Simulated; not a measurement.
Zinc-blende GaN stretched along [111] (R3m), the program with PBE with spin-orbit coupling, rigid bands: Condition of this run: uniaxial stress along [111] of -28 GPa (compression positive) (the target of the relaxation). band gap 0.90 eV, N_c = 9.93e17 cm⁻³ and N_v = 6.47e19 cm⁻³ at 300 K, conductivity masses of 0.121 mₑ (electrons) and 0.876 mₑ (holes). Take k_BT = 0.02585 eV.

Question: What thermal injection velocity √(2k_BT/πm) limits a ballistic channel?

Answer: 1.55e7 cm/s for electrons and 5.75e6 cm/s for holes, a ratio of √(m_h/m_e) = 2.69, for dilute carriers and masses averaged over directions. In this stretched cell holes are much heavier along [111] than across it, so a real channel's hole velocity depends on its direction.

Question: Find the intrinsic carrier density and the intrinsic Fermi level.

Answer: n_i = √(N_c N_v) exp(−E_g/2k_BT) = 8.02e18 × exp(−17.41) = 2.2e11 cm⁻³. The level lies (k_BT/2) ln(N_v/N_c) = 54 meV from mid-gap (positive towards the conduction band). Each 0.1 eV added to the gap lowers n_i by a factor of 6.9.

Question: What built-in voltage has an abrupt junction with N_A = 1e17 and N_D = 1e17 cm⁻³, all dopants ionised?

Answer: V_bi = E_g/e − (k_BT/e) ln(N_c N_v/(N_A N_D)) = 0.90 − 0.02585 × 8.77 = 0.67 V. It follows the computed gap one for one.

PBE strongly underestimates the gap of GaN, so the real intrinsic density would be far lower and the built-in voltage higher. Rigid, parabolic bands with the computed gap; masses take one relaxation time for all states. Geometry: cell and atoms relaxed with PBEsol.
